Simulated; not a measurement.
A calculation on BN (R3m, No. 160, 2 atoms in the cell; start mp-13150; layered rhombohedral BN) returned lattice constant a 2.495 Å, lattice parameter c 12.139 Å.

Which level of theory produced these numbers?
A) PBE-D3(BJ)
B) PBEsol
C) HSE06
D) LDA

C, HSE06. It was run without a dispersion correction and lacks the long-range attraction between the layers, so c comes out far too long, while a, set by the bonds within a layer, hardly changes.

The others give: PBEsol 2.504 Å, 10.476 Å; PBE-D3(BJ) 2.506 Å, 9.887 Å; LDA 2.489 Å, 9.682 Å.

Unless a cell is named, each level is at its own relaxed cell (HSE06 10.91, LDA 8.66, PBE-D3(BJ) 8.96, PBEsol 9.48 Å³/atom).

Caveats: the relaxation could not lower the start's symmetry, so the cell can be a saddle point above a distorted one (PBE-D3(BJ), HSE06). The program's density-functional and Hartree–Fock values are scalar-relativistic unless marked +SOC, with PAW data made under PBE.

A start named mp-… is a Materials Project structure, which need not be a measured phase.
